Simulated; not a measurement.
Start from ZrSe₂ in the CdI2 type structure (space group P-3m1, No. 164; a = 3.7351 Å, c = 6.0315 Å).

It is then changed as follows: the layers are restacked (one layer a cell, next layer shifted by [0, 0], start P-3m1; shifts [u, v] are in units of the layer's in-plane vectors (at 120° in hexagonal layers), while a₁, a₂ are such vectors taken at 60°) and relaxed. This is the stacking that the CdI2 type already has, so the crystal stays the same as at the start.

Levels (PAW): PBE-D3(BJ) (420 eV, no SOC); HSE06 (420 eV, scalar-relativistic without spin-orbit coupling).

The geometry is relaxed with PBE-D3(BJ).

- PBE-D3(BJ) band gap = under 0.05 eV

With HSE06 at the same geometry, the band gap changes from under 0.05 eV to 0.62 eV.

Some levels are single points on a geometry relaxed with another level. HSE06 gaps are upper bounds (no full band path). Each relaxation kept the symmetry of its starting cell; stability was not tested. Whether a small gap is open or closed can change with the level of theory.
